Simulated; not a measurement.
A (0001) superlattice of 6 layers of CdSe and 6 of MgSe (both in the wurtzite type), in-plane lattice that of CdSe; the cell holds Cd6Se12Mg6 (MgSe held in this type, which need not be the stable form). The layers are 21.5 Å (CdSe) and 20.0 Å (MgSe) thick, and the averaged potential energy of an electron has a slope of -1.5 MV/cm × e in CdSe.

These are PBE (plane waves to 420 eV, PAW) values and carry that method's errors. Spin–orbit coupling is left out. Its k-point mesh 6×6×1, Fermi–Dirac width 0.01 eV.

Q: What slope does periodicity ask of MgSe, and what drop builds up across CdSe?

A: The potential must return over a period, so the slope in MgSe is −(-1.5) × 21.5 / 20.0 = +1.6 MV/cm × e if the steps at the two interfaces cancel; the supercell shows +1.9. The drop across CdSe is 0.32 eV.
